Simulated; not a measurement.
Take CoBr2 in the fluorite structure (space group Fm-3m, No. 225; a = 6.536 Å; ferromagnetic; a hypothetical phase, not in the database extracts checked) as the base.

(Cell as relaxed with PBE.)

Levels (PAW): PBE (420 eV, no spin-orbit coupling); PBEsol (420 eV, without spin-orbit coupling).

Each level relaxes its own structure.

```tsv
base	PBE	PBEsol
volume per atom	23.26 Å³	21.54 Å³
lattice parameter a	6.536 Å	6.370 Å
band gap	0.30 eV	0.11 eV
largest site moment	2.44 μB	2.37 μB
```

Modification: cell and atoms relaxed at a pressure of 3 GPa.

```csv
quantity,PBE,PBEsol
band gap,0.24 eV,___
shortest interatomic distance,2.777 Å,___
```

Q: Predict the PBEsol column.

A: 
- band gap, PBEsol: zero (closed, or too small to tell from zero at the 0.05 eV smearing used)
- shortest interatomic distance, PBEsol: 2.714 Å

They disagree on the band gap; PBE's shortest interatomic distance lies 0.063 Å above PBEsol's (2.3 %). Neither level is exact; PBEsol is the comparison here, not a measurement.

Load acts through the strain it causes; cell and atoms are relaxed under it. Whether these cells are dynamically stable was not tested. No Hubbard U is applied and the magnetic state is the run's own (CoBr2 ferromagnetic); small cells can't hold the antiferromagnetic order that many such compounds have, so gaps and moments can be off. Where the two band edges lie in opposite spin channels, the gap is a spin-flip gap. The zero or small gap of CoBr2 can change with the level of theory.
